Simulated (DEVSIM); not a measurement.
Device: abrupt In0.49Ga0.51P n-p junction, at 300 K.

| layer (left to right) | material | thickness (μm) | Nd (cm⁻³) | Na (cm⁻³) | τn (s) | τp (s) |
|---|---|---|---|---|---|---|
| 1 | In0.49Ga0.51P | 51.0 | 2.1e15 | - | 1.9e-8 | 5.7e-9 |
| 2 | In0.49Ga0.51P | 63.0 | - | 7.5e17 | 1.9e-8 | 1.9e-8 |

Left contact: ohmic. Right contact: ohmic. Voltage is applied to the left contact. Recombination: SRH at mid-gap. Mobility is constant in doping.

Constants are typed, rounded textbook-type inputs, not results; the design itself was drawn at random and stands for no fabricated device. Values at 300 K.

```
parameter      In0.49Ga0.51P
-------------  -------------
gap (eV)                1.89
affinity (eV)              4
permittivity            11.8
Nc (cm⁻³)               9e17
Nv (cm⁻³)             1.3e19
μn (cm²/Vs)             1500
μp (cm²/Vs)               80
```

Simulated with DEVSIM: 1D drift-diffusion, Boltzmann statistics, complete ionisation; no tunnelling, impact ionisation, image-force lowering or self-heating.

**Question.** Tabulate band edges, carrier densities and field at -1.3 V on the left contact.

**Answer.** Energies count from the Fermi level of the right contact; mesh points crowd at the junctions.

| x (μm) | Ec (eV) | Ev (eV) | n (cm⁻³) | p (cm⁻³) | field (V/cm) |
|---|---|---|---|---|---|
| 0.000 | 1.457 | -0.433 | 2.1e15 | < 1e2 | ≈ 0 |
| 0.05763 | 1.457 | -0.433 | 2.1e15 | < 1e2 | ≈ 0 |
| 0.2651 | 1.457 | -0.433 | 2.1e15 | < 1e2 | ≈ 0 |
| 0.9586 | 1.457 | -0.433 | 2.1e15 | < 1e2 | ≈ 0 |
| 4.998 | 1.457 | -0.433 | 2.1e15 | < 1e2 | ≈ 0 |
| 17.05 | 1.457 | -0.433 | 2.1e15 | < 1e2 | ≈ 0 |
| 40.19 | 1.457 | -0.433 | 2.1e15 | 4.6e7 | ≈ 0 |
| 48.90 | 1.457 | -0.433 | 2.1e15 | 1.4e11 | ≈ 0 |
| 50.40 | 1.458 | -0.432 | 2.0e15 | 6.0e11 | 210 |
| 50.85 | 1.583 | -0.307 | 1.6e13 | 8.9e13 | 8100 |
| 50.97 | 1.718 | -0.172 | 8.5e10 | 1.7e16 | 17000 |
| 51.03 | 1.816 | -0.074 | 1.9e9 | 7.5e17 | 67 |
| 51.17 | 1.816 | -0.074 | 1.9e9 | 7.5e17 | ≈ 0 |
| 51.66 | 1.816 | -0.074 | 1.8e9 | 7.5e17 | ≈ 0 |
| 54.46 | 1.816 | -0.074 | 1.3e9 | 7.5e17 | ≈ 0 |
| 62.81 | 1.816 | -0.074 | 4.8e8 | 7.5e17 | ≈ 0 |
| 89.34 | 1.816 | -0.074 | 2.2e7 | 7.5e17 | ≈ 0 |
| 106.8 | 1.816 | -0.074 | 2400000 | 7.5e17 | ≈ 0 |
| 112.6 | 1.816 | -0.074 | 410000 | 7.5e17 | ≈ 0 |
| 113.6 | 1.816 | -0.074 | 110000 | 7.5e17 | ≈ 0 |
| 113.9 | 1.816 | -0.074 | 27000 | 7.5e17 | ≈ 0 |
| 114.0 | 1.816 | -0.074 | < 1e2 | 7.5e17 | ≈ 0 |
